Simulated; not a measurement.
## Several settings converged on Ge (Fd-3m, 2 atoms in the cell)

```
Ge
1.0
    0.00000     2.84314     2.84314
    2.84314     0.00000     2.84314
    2.84314     2.84314     0.00000
Ge
2
Cartesian
  0.00000   0.00000   0.00000
  1.42157   1.42157   1.42157
```

Base method: PBE (plane waves, PAW).

Base settings: basis.ecutwfc = 420 eV; kpoints.mp_grid.grid = 8 8 8; hamiltonian.xc = pbe; hamiltonian.pseudopotentials = {kind: paw} (the program's default PAW files); scf.occupations.method = fermi_dirac; scf.occupations.width = 0.01 eV.

Core times come from one kind of shared machine, to one figure; runs under 30 s give none.

**Zone-centre phonons against the mesh**

In this ladder: phonons.method = dfpt.

Frequencies are those of the unrelaxed cell, without the LO-TO term of polar crystals.

Only quantities that move along the ladder and can be compared are tabulated.

| kpoints.mp_grid.grid | highest zone-centre frequency (cm⁻¹) |
|---|---|
| 3 3 3 | 0.0 |
| 4 4 4 | 0.0 |
| 5 5 5 | 0.0 |
| 6 6 6 | 170.6 |
| 10 10 10 | 267.0 |
| 12 12 12 | 277.1 |
| 15 15 15 | 283.8 |
| 18 18 18 | 286.8 |
| 23 23 23 | 288.8 |

Coarsest kpoints.mp_grid.grid that holds the highest zone-centre frequency within 10 cm⁻¹ of the last step, with all finer ones: 15 15 15; the step before is off by 12 cm⁻¹.

The 0.0 at 3 3 3 to 5 5 5 is that of the acoustic modes: on these meshes the optical modes come out imaginary, so that no real frequency lies above zero. This is an artefact of the coarse mesh, not an instability of Ge, and the equal values are no sign of convergence. PBE leaves Ge without a gap at the zone centre in this cell, whereas real Ge is a semiconductor. These phonons therefore need a far denser mesh than those of a crystal with a clear gap.

**The q mesh of the phonons**

In this ladder: kpoints.mp_grid.grid = 12 12 12; phonons.method = dfpt.

Only quantities that move along the ladder and can be compared are tabulated.

Thermal sums run over frequencies interpolated from this q mesh. At this k mesh the zone-centre optical modes are still about 12 cm⁻¹ too low (see the ladder above). This lowers the zero-point energy most at 1 1 1, where only the zone centre is computed, so that step's distance from the last one isn't due to the q mesh alone.

```csv
phonons.qmesh,zero-point energy (meV/atom),vibrational free energy at 300 K (meV/atom),core time / last (rough)
1 1 1,35.05,-8.94,–
2 2 2,34.63,-19.04,0.03
3 3 3,34.46,-17.84,0.08
4 4 4,34.42,-17.49,0.3
6 6 6,34.41,-17.31,1
```

Coarsest phonons.qmesh that holds the vibrational free energy at 300 K within 2 meV/atom of the last step, with all finer ones: 2 2 2, at about 0.03 of the last step's time; the step before is off by 8.4 meV/atom.

Coarsest phonons.qmesh that holds the zero-point energy within 0.5 meV/atom of the last step, with all finer ones: 2 2 2, at about 0.03 of the last step's time; the step before is off by 0.64 meV/atom.

On the base run: the starting cell has typed, rounded lattice constants, without a prior relaxation at this level. Its lattice was rescaled by up to half a per cent.

Keys are those of the program.
